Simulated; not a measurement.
```yaml
crystal:
  lattice:
    - [4.19022, 0.00000, 0.00000]
    - [0.00000, 4.19022, 0.00000]
    - [0.00000, 0.00000, 12.16648]
  atoms:
    - { symbol: Cd, position: [0.00000, 0.00000, 0.00214] }
    - { symbol: S, position: [0.50000, 0.00000, 0.12427] }
    - { symbol: Cd, position: [0.50000, 0.50000, 0.24617] }
    - { symbol: S, position: [0.00000, 0.50000, 0.36789] }
    - { symbol: Cd, position: [0.00000, 0.00000, 0.48962] }
    - { symbol: S, position: [0.50000, 0.00000, 0.61152] }
    - { symbol: Cd, position: [0.50000, 0.50000, 0.73364] }
    - { symbol: Se, position: [0.00000, 0.50000, 0.86789] }
```

All values below come from PBE (plane waves to 420 eV, PAW). Spin–orbit coupling is left out; PBE gaps are too small against experiment. Its k-point mesh 6×6×2, Fermi–Dirac width 0.01 eV.

**Question.** This cell holds two materials in layers. Name them, and give its gap.

**Answer.** A (001) superlattice of 3 double layers of CdS and 1 of CdSe (both in the zinc blende type), in-plane lattice that of CdS; the cell holds Cd4S3Se1 (CdS and CdSe held in this type, which need not be the stable form).
| Item | Value |
|---|---|
| strain of bulk CdSe held on this lattice, in plane and along the normal | -4.36 %, then +5.79 % |
| PBE gap of the superlattice over the mesh and listed points off it | 0.82 eV |
